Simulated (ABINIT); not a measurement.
## Worked example: self-consistent single point of In3Ga (Fm-3m, 4 atoms in the cell) in ABINIT

Level of theory: PBEsol, norm-conserving pseudopotentials (PseudoDojo nc-sr-04 PBEsol standard) (plane waves; ABINIT 10.0.3).

The input file:

```
# In3Ga, PseudoDojo nc-sr-04 PBEsol standard
pp_dirpath "./"
pseudos "In.upf, Ga.upf"
acell 9.7963360779 9.7963360779 9.7963360779
rprim
         0.0000000000    0.7071067812    0.7071067812
         0.7071067812    0.0000000000    0.7071067812
         0.7071067812    0.7071067812    0.0000000000
natom 4
ntypat 2
znucl 49 31
typat 1 1 1 2
xred
         0.2500000000    0.2500000000    0.2500000000
         0.7500000000    0.7500000000    0.7500000000
         0.5000000000    0.5000000000    0.5000000000
         0.0000000000    0.0000000000    0.0000000000
ecut 40
occopt 7
tsmear 0.1 eV
nband 34
kptopt 1
ngkpt 10 10 10
nshiftk 1
shiftk 0 0 0
nstep 80
toldfe 1.0e-09
prtwf 0
prtden 0
enunit 1
```

Output, abridged:

```
 Symmetries : space group Fm -3 m (#225); Bravais cF (face-center cubic)

 -outvars: echo values of preprocessed input variables --------
            acell      9.7963360779E+00  9.7963360779E+00  9.7963360779E+00 Bohr
             ecut      4.00000000E+01 Hartree
           enunit           1
              ixc     -116133
         kptrlatt       10    0    0      0   10    0      0    0   10
          kptrlen      9.79633608E+01
            natom           4
            nband          34
            ngfft          60      60      60
             nkpt          47
            nstep          80
             nsym          48
           ntypat           2
           occopt           7
            rprim      0.0000000000E+00  7.0710678120E-01  7.0710678120E-01
                       7.0710678120E-01  0.0000000000E+00  7.0710678120E-01
                       7.0710678120E-01  7.0710678120E-01  0.0000000000E+00
          spgroup         225
           toldfe      1.00000000E-09 Hartree
           tsmear      3.67493254E-03 Hartree
            typat      1  1  1  2
             xred      2.5000000000E-01  2.5000000000E-01  2.5000000000E-01
                       7.5000000000E-01  7.5000000000E-01  7.5000000000E-01
                       5.0000000000E-01  5.0000000000E-01  5.0000000000E-01
                       0.0000000000E+00  0.0000000000E+00  0.0000000000E+00
            znucl       49.00000   31.00000

== DATASET  1 ==================================================================

 Real(R)+Recip(G) space primitive vectors, cartesian coordinates (Bohr,Bohr^-1):
 R(1)=  0.0000000  6.9270557  6.9270557  G(1)= -0.0721807  0.0721807  0.0721807
 R(2)=  6.9270557  0.0000000  6.9270557  G(2)=  0.0721807 -0.0721807  0.0721807
 R(3)=  6.9270557  6.9270557  0.0000000  G(3)=  0.0721807  0.0721807 -0.0721807
 Unit cell volume ucvol=  6.6477707E+02 bohr^3
 Angles (23,13,12)=  6.00000000E+01  6.00000000E+01  6.00000000E+01 degrees

 getcut: wavevector=  0.0000  0.0000  0.0000  ngfft=  60  60  60
         ecut(hartree)=     40.000   => boxcut(ratio)=   2.15126

12 -116133 2 -1 1940                          pspcod,pspxc,lmax,lloc,mmax
     nproj     2     2     2

12 -116133 2 -1 1902                          pspcod,pspxc,lmax,lloc,mmax
     nproj     2     2     2

   5.20255987E+03                                ecore*ucvol(ha*bohr**3)

_setup2: Arith. and geom. avg. npw (full set) are    8033.417    8033.402

--- !BeginCycle
solver: {iscf: 7, nstep: 80, nline: 4, wfoptalg: 0, }
tolerances: {toldfe: 1.00E-09, }
...

     iter   Etot(hartree)      deltaE(h)  residm     vres2
 ETOT  1  -267.77336521861    -2.678E+02 9.428E-01 1.992E+04
 ETOT  2  -271.64105545525    -3.868E+00 8.965E-01 4.057E+04
 ETOT  3  -274.67255708385    -3.032E+00 1.440E-01 5.837E+03
 ETOT  4  -275.01374069673    -3.412E-01 2.193E-01 2.611E+03
 ETOT  5  -275.13913644100    -1.254E-01 1.096E-02 1.182E+03
 ETOT  6  -275.18786274142    -4.873E-02 1.041E-02 5.937E+02
   [... 4 lines left out ...]
 ETOT 11  -275.23758102058    -6.094E-08 5.020E-04 2.864E-05
 ETOT 12  -275.23758102378    -3.195E-09 7.746E-04 1.999E-05
 ETOT 13  -275.23758102568    -1.907E-09 3.629E-04 3.490E-07
 ETOT 14  -275.23758102580    -1.133E-10 6.113E-04 5.432E-09
 ETOT 15  -275.23758102578     1.717E-11 2.585E-04 4.459E-10

 At SCF step   15, etot is converged :
  for the second time, diff in etot=  1.717E-11 < toldfe=  1.000E-09

 Cartesian components of stress tensor (hartree/bohr^3)
  sigma(1 1)=  3.73252290E-05  sigma(3 2)=  0.00000000E+00
  sigma(2 2)=  3.73252290E-05  sigma(3 1)=  0.00000000E+00
  sigma(3 3)=  3.73252290E-05  sigma(2 1)=  0.00000000E+00

 ----iterations are completed or convergence reached----

 reduced coordinates (array xred) for    4 atoms
       0.250000000000      0.250000000000      0.250000000000
       0.750000000000      0.750000000000      0.750000000000
       0.500000000000      0.500000000000      0.500000000000
       0.000000000000      0.000000000000      0.000000000000
 cartesian forces (eV/Angstrom) at end:
    1     -0.00000000000000     0.00000000000000    -0.00000000000000
    2      0.00000000000000    -0.00000000000000     0.00000000000000
    3     -0.00000000000000    -0.00000000000000     0.00000000000000
    4     -0.00000000000000    -0.00000000000000     0.00000000000000
 frms,max,avg= 1.2702512E-28 3.0451213E-28   0.000E+00  0.000E+00  0.000E+00 e/A
 length scales=  9.796336077900  9.796336077900  9.796336077900 bohr
              =  5.183997780113  5.183997780113  5.183997780113 angstroms
 Fermi (or HOMO) energy (eV) =   6.12569   Average Vxc (eV)= -10.76725
 Eigenvalues (   eV  ) for nkpt=  47  k points:
 kpt#   1, nband= 34, wtk=  0.00100, kpt=  0.0000  0.0000  0.0000 (reduced coord)
  -8.68094   -8.68094   -8.65172   -8.65172   -8.65172   -8.44198   -8.44198   -8.44198
  -8.42596   -8.42596   -8.34033   -8.34033   -8.34033   -8.15242   -8.15242   -8.12616
  -8.12616   -8.07199   -8.07199   -8.07199   -3.61476    3.29095    4.20262    6.27374
   6.27374    6.27374    6.29991    6.29991    6.29991    7.23792    7.51905    7.51905
   7.51905   11.57842
 prteigrs : prtvol=0 or 1, do not print more k-points.

--- !EnergyTerms
comment             : Components of total free energy in Hartree
kinetic             :  1.87774880346633E+02
hartree             :  6.19712277818337E+01
xc                  : -8.01404043848566E+01
Ewald energy        : -1.77573411309149E+02
psp_core            :  7.82602187115503E+00
local_psp           : -1.92954573695718E+02
non_local_psp       : -8.21408601586430E+01
internal            : -2.75237119548744E+02
'-kT*entropy'       : -4.61477036133554E-04
total_energy        : -2.75237581025780E+02
total_energy_eV     : -7.48959546999036E+03
band_energy         : -1.13244734508245E+01
...

-Cartesian components of stress tensor (GPa)         [Pressure= -1.0981E+00 GPa]
- sigma(1 1)=  1.09814597E+00  sigma(3 2)=  0.00000000E+00
- sigma(2 2)=  1.09814597E+00  sigma(3 1)=  0.00000000E+00
- sigma(3 3)=  1.09814597E+00  sigma(2 1)=  0.00000000E+00

 Calculation completed.
```

The run converged in 15 iterations.

The starting cell comes from a database of computed structures (which also holds hypothetical and non-ambient phases and stackings), without a prior relaxation at this level.

Cost on one core of a shared machine: roughly 20 min.
